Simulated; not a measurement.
## A computed series for Li2O2: carrier doping

Base system: Li2O2 (space group P6_3/mmc, No. 194; a = 3.123 Å, c = 7.565 Å; with O–O pairs, as in a peroxide).

Carriers are added at fixed cell with a uniform background; the Fermi–Dirac width is that of 300 K.

All numbers come from PBEsol (plane waves to 420 eV, PAW, no SOC).

Notes on the quantities. Fermi level from band edge: Fermi level relative to the doped band's edge (positive inside the band; to 0.05 eV).

| variant | Fermi level from band edge | largest internal atomic displacement | gap between the host's bands |
|---|---|---|---|
| undoped | – | – | 2.20 eV |
| electrons 3.0×10^21 cm⁻³ | +0.45 eV | 0.031 Å | 1.73 eV |
| electrons 5.0×10^21 cm⁻³ | +0.60 eV | 0.053 Å | 1.43 eV |
| electrons 7.0×10^21 cm⁻³ | +0.70 eV | 0.074 Å | 1.16 eV |
| electrons 2.0×10^22 cm⁻³ | +1.10 eV | 0.189 Å | 0.12 eV |
| holes 3.0×10^21 cm⁻³ | +0.10 eV | – | 2.41 eV |
| holes 5.0×10^21 cm⁻³ | +0.10 eV | 0.015 Å | 2.55 eV |
| holes 7.0×10^21 cm⁻³ | +0.15 eV | 0.021 Å | 2.69 eV |
| holes 2.0×10^22 cm⁻³ | +0.30 eV | 0.058 Å | 3.65 eV |

Carriers are added with a uniform compensating background; total energy and stress of such cells depend on the potential's zero and are not compared; many-body gap narrowing is missing at this level. Stability against distortions was not tested.

The program is a quantum-chemistry and plane-wave code.
